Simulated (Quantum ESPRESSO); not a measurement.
# A self-consistent single point of YSi₂Au₂ (I4/mmm, 5 atoms in the cell) with Quantum ESPRESSO

Method: PBEsol, GBRV 1.5 ultrasoft (PBESOL) pseudopotentials (plane waves; Quantum ESPRESSO).

Input as run:

```fortran
&control
    calculation = 'scf',
    prefix = 'Y(SiAu)2',
    outdir = './tmp/',
    pseudo_dir = './',
    tprnfor = .true.,
    tstress = .true.,
/
&system
    ibrav = 0,
    nat = 5,
    ntyp = 3,
    ecutwfc = 40,
    ecutrho = 320,
    occupations = 'smearing',
    smearing = 'marzari-vanderbilt',
    degauss = 0.0073499,
/
&electrons
    conv_thr = 1.0d-9,
    mixing_beta = 0.4,
/
ATOMIC_SPECIES
Y     88.9058  y_pbesol_v1.4.uspp.F.UPF
Si    28.0850  si_pbesol_v1.uspp.F.UPF
Au   196.9666  au_pbesol_v1.uspp.F.UPF
CELL_PARAMETERS angstrom
  -2.119865000     2.119865000     5.104015000
   2.119865000    -2.119865000     5.104015000
   2.119865000     2.119865000    -5.104015000
ATOMIC_POSITIONS crystal
Y     0.000000000    0.000000000    0.000000000
Si    0.388080000    0.388080000    0.000000000
Si    0.611920000    0.611920000    0.000000000
Au    0.250000000    0.750000000    0.500000000
Au    0.750000000    0.250000000    0.500000000
K_POINTS automatic
7 7 7  1 1 1
```

Output, abridged:

```
     Message from routine setup:
     using ibrav=0 with symmetry is DISCOURAGED, use correct ibrav instead
     G-vector sticks info
     --------------------
     sticks:   dense  smooth     PW     G-vecs:    dense   smooth      PW
     Sum        2779    1393    491                59795    21099    4383

     bravais-lattice index     =            0
     lattice parameter (alat)  =      11.1859  a.u.
     unit-cell volume          =     619.1344 (a.u.)^3
     number of atoms/cell      =            5
     number of atomic types    =            3
     number of electrons       =        41.00
     number of Kohn-Sham states=           25
     kinetic-energy cutoff     =      40.0000  Ry
     charge density cutoff     =     320.0000  Ry
     scf convergence threshold =      1.0E-09
     mixing beta               =       0.4000
     number of iterations used =            8  plain     mixing
     Exchange-correlation= SLA  PW   PSX  PSC
                           (   1   4  10   8   0   0   0)

     crystal axes: (cart. coord. in units of alat)
               a(1) = (  -0.358125   0.358125   0.862260 )
               a(2) = (   0.358125  -0.358125   0.862260 )
               a(3) = (   0.358125   0.358125  -0.862260 )

     reciprocal axes: (cart. coord. in units 2 pi/alat)
               b(1) = (  0.000000  1.396160  0.579871 )
               b(2) = (  1.396160  0.000000  0.579871 )
               b(3) = (  1.396160  1.396160  0.000000 )

     ./y_pbesol_v1.4.uspp.F.UPF
     Pseudo is Ultrasoft + core correction, Zval = 11.0
     Using radial grid of  885 points,  6 beta functions with:
     Q(r) pseudized with  8 coefficients,  rinner =    1.200   1.200   1.200
                                                       1.200   1.200

     ./si_pbesol_v1.uspp.F.UPF
     Pseudo is Ultrasoft + core correction, Zval =  4.0
     Using radial grid of  899 points,  6 beta functions with:
     Q(r) pseudized with  8 coefficients,  rinner =    0.900   0.900   0.900
                                                       0.900   0.900

     ./au_pbesol_v1.uspp.F.UPF
     Pseudo is Ultrasoft + core correction, Zval = 11.0
     Using radial grid of  985 points,  7 beta functions with:
     Q(r) pseudized with  6 coefficients,  rinner =    1.900   1.900   1.900
                                                       1.900   1.900   1.900
                                                       1.900

     atomic species   valence    mass     pseudopotential
     Y                11.00    88.90580     Y ( 1.00)
     Si                4.00    28.08500     Si( 1.00)
     Au               11.00   196.96660     Au( 1.00)

     16 Sym. Ops., with inversion, found

   Cartesian axes

     site n.     atom                  positions (alat units)
         1        Y      tau(   1) = (   0.0000000   0.0000000   0.0000000  )
         2        Si     tau(   2) = (   0.0000000   0.0000000   0.6692520  )
         3        Si     tau(   3) = (   0.0000000   0.0000000   1.0552687  )
         4        Au     tau(   4) = (   0.3581250  -0.0000000   0.4311302  )
         5        Au     tau(   5) = (  -0.0000000   0.3581250   0.4311302  )

     number of k points=    40  Marzari-Vanderbilt smearing, width (Ry)=  0.0073
                       cart. coord. in units 2pi/alat
        k(    1) = (   0.1994515   0.1994515   0.0828388), wk =   0.0466472
        k(    2) = (   0.3989030   0.3989030   0.0828388), wk =   0.0466472
        k(    3) = (   0.5983545   0.5983545   0.0828388), wk =   0.0466472
   [... 37 lines left out ...]

     Dense  grid:    59795 G-vectors     FFT dimensions: (  64,  64,  64)

     Smooth grid:    21099 G-vectors     FFT dimensions: (  45,  45,  45)

     Initial potential from superposition of free atoms

     starting charge      40.9944, renormalised to      41.0000

     Self-consistent Calculation

     iteration #  1     ecut=    40.00 Ry     beta= 0.40
     Davidson diagonalization with overlap
     ethr =  1.00E-02,  avg # of iterations =  2.0

     total energy              =    -341.16647515 Ry
     estimated scf accuracy    <       0.93489936 Ry

     iteration #  2     ecut=    40.00 Ry     beta= 0.40
     Davidson diagonalization with overlap
     ethr =  2.28E-03,  avg # of iterations =  3.2

     total energy              =    -341.47477523 Ry
     estimated scf accuracy    <       0.31367497 Ry

     iteration #  3     ecut=    40.00 Ry     beta= 0.40
     Davidson diagonalization with overlap
     ethr =  7.65E-04,  avg # of iterations =  2.0

     total energy              =    -341.50281202 Ry
     estimated scf accuracy    <       0.01940417 Ry

   [... 8 blocks of this kind left out ...]

     iteration # 12     ecut=    40.00 Ry     beta= 0.40
     Davidson diagonalization with overlap
     ethr =  4.26E-11,  avg # of iterations =  4.1

     total energy              =    -341.51099118 Ry
     estimated scf accuracy    <          2.1E-09 Ry

     iteration # 13     ecut=    40.00 Ry     beta= 0.40
     Davidson diagonalization with overlap
     ethr =  5.08E-12,  avg # of iterations =  4.4

     End of self-consistent calculation

          k = 0.1995 0.1995 0.0828 (  2636 PWs)   bands (ev):

   -30.0792 -10.1165 -10.0779 -10.0747   1.5282   4.1696   5.5314   6.0721
     6.3925   6.5211   7.2448   7.7439   7.9775   8.4362   8.4411   8.5882
     9.3260  10.7478  10.7719  11.4528  12.2720  14.3432  15.2564  15.6762
    15.7955

          k = 0.3989 0.3989 0.0828 (  2668 PWs)   bands (ev):

   -30.0770 -10.1115 -10.1049 -10.0987   2.2736   4.4304   5.3887   6.4160
     6.5084   6.8830   7.0760   7.1245   7.6712   8.0035   8.1566   8.1655
     9.4076  10.5275  10.5447  10.7703  11.7612  14.9247  15.6868  15.8429
    15.9005

   [... 38 blocks of this kind left out ...]

     the Fermi energy is    13.0372 ev

!    total energy              =    -341.51099118 Ry
     estimated scf accuracy    <          3.2E-10 Ry
     smearing contrib. (-TS)   =      -0.00002317 Ry
     internal energy E=F+TS    =    -341.51096801 Ry

     The total energy is F=E-TS. E is the sum of the following terms:
     one-electron contribution =     -10.83330205 Ry
     hartree contribution      =      39.29321749 Ry
     xc contribution           =    -159.82887038 Ry
     ewald contribution        =    -210.14201307 Ry

     convergence has been achieved in  13 iterations

     Forces acting on atoms (cartesian axes, Ry/au):

     atom    1 type  1   force =     0.00000000    0.00000000    0.00000000
     atom    2 type  2   force =     0.00000000    0.00000000   -0.01136014
     atom    3 type  2   force =     0.00000000    0.00000000    0.01136014
     atom    4 type  3   force =     0.00000000    0.00000000    0.00000000
     atom    5 type  3   force =     0.00000000    0.00000000    0.00000000

     Total force =     0.016066     Total SCF correction =     0.000015

          total   stress  (Ry/bohr**3)                   (kbar)     P=      -26.89
  -0.00019050  -0.00000000  -0.00000000          -28.02       -0.00       -0.00
  -0.00000000  -0.00019050  -0.00000000           -0.00      -28.02       -0.00
   0.00000000   0.00000000  -0.00016736            0.00        0.00      -24.62

   JOB DONE.
```

The run converged in 13 iterations.

The starting cell comes from a database of computed structures (which also holds hypothetical and non-ambient phases and stackings), without a prior relaxation at this level.

Cost on one core of a shared machine: roughly 4 min.
